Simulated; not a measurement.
Starting structure for NH2 on the 1x1 (111) surface of fcc Ir, one in a 2x2 cell, started at the site 'hollow Ir-Ir-Ir over Ir at depth 2.2 Å'.

```
CELL_PARAMETERS angstrom
      5.47440     0.00000     0.00000
     -2.73720     4.74097     0.00000
      0.00000     0.00000    26.00000
ATOMIC_POSITIONS crystal
  Ir 0.16667 0.33333 0.37320
  Ir 0.16667 0.83333 0.37320
  Ir 0.66667 0.33333 0.37320
  Ir 0.66667 0.83333 0.37320
  Ir 0.33333 0.16667 0.45755
  Ir 0.33333 0.66667 0.45755
  Ir 0.83333 0.16667 0.45755
  Ir 0.83333 0.66667 0.45755
  Ir 0.00000 0.00000 0.54245
  Ir 0.00000 0.50000 0.54245
  Ir 0.50000 0.00000 0.54245
  Ir 0.50000 0.50000 0.54245
  Ir 0.16667 0.33333 0.62680
  Ir 0.16667 0.83333 0.62680
  Ir 0.66667 0.33333 0.62680
  Ir 0.66667 0.83333 0.62680
  N  0.50000 0.50000 0.68296
  H  0.64979 0.50000 0.70527
  H  0.35021 0.50000 0.70527
```

Calculation: PBE (plane waves to 420 eV, PAW).

Model: 19-atom slab, 6.6 Å thick at the start under the adsorbate (thin: gaps and levels are the slab's own), 6x6x1 mesh, Fermi-Dirac 0.1 eV, dipole correction, 8 atoms held, the rest relaxed; start symmetry kept, larger cells not searched; no spin, no spin-orbit, no U, no dispersion correction. Held atoms (counted from 1): 1, 2, 3, 4, 5, 6, 7, 8.

Which atoms move most when this structure relaxes, how far, and what energy is gained?

the energy falls by 0.80 eV. At the end it is bonded to Ir. In PBE it is, or lies within 0.03 eV of, the lowest of the starts that converged. Moves over a fifth of the largest (Å, atoms counted from 1):

| atom | Δx | Δy | Δz |
|---|---|---|---|
| N17 | 0.00 | 1.33 | 0.64 |
| H18 | 0.02 | 0.96 | 0.50 |
| H19 | -0.02 | 0.96 | 0.50 |

Path of the relaxation:

| step | E − E_final (eV) | largest force component (eV/Å) |
|---|---|---|
| 1 | 0.803 | 1.727 |
| 3 | 0.263 | 0.639 |
| 4 | 0.153 | 0.476 |
| 6 | 0.076 | 0.294 |
| 7 | 0.052 | 0.131 |
| 9 | 0.009 | 0.352 |
| 10 | 0.007 | 0.248 |
| 13 | 0.000 | 0.018 |
